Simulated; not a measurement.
A geometry from early in the relaxation of the (111) surface of bcc V in its 1x1 cell, outermost plane spacing 0.87 Å in the ideal cut.

```
CELL_PARAMETERS angstrom
      4.23865     0.00000     0.00000
     -2.11932     3.67078     0.00000
      0.00000     0.00000    26.50000
ATOMIC_POSITIONS crystal
  V  0.33333 0.66667 0.31151
  V  0.66667 0.33333 0.33972
  V  0.00000 0.00000 0.36625
  V  0.33333 0.66667 0.40215
  V  0.66667 0.33333 0.43494
  V  0.00000 0.00000 0.46662
  V  0.33333 0.66667 0.50000
  V  0.66667 0.33333 0.53338
  V  0.00000 0.00000 0.56506
  V  0.33333 0.66667 0.59785
  V  0.66667 0.33333 0.63375
  V  0.00000 0.00000 0.66028
  V  0.33333 0.66667 0.68849
```

Model: 13-atom slab, 10.4 Å thick at the start (thin: gaps and levels are the slab's own), 10x10x1 mesh, Fermi-Dirac 0.1 eV, dipole correction, one frame; held to the start's symmetry, so lower structures may exist; no spin, no spin-orbit, no U.

Q: Which of the free atoms feel forces over three tenths of the largest in PBE, and what are they?

A: 

| atom | Fx (eV/Å) | Fy | Fz |
|---|---|---|---|
| V1 | 0.00 | 0.00 | 0.46 |
| V13 | 0.00 | 0.00 | -0.46 |
| V4 | 0.00 | 0.00 | -0.28 |
| V10 | 0.00 | 0.00 | 0.28 |
| V6 | 0.00 | 0.00 | 0.16 |
| V8 | 0.00 | 0.00 | -0.16 |
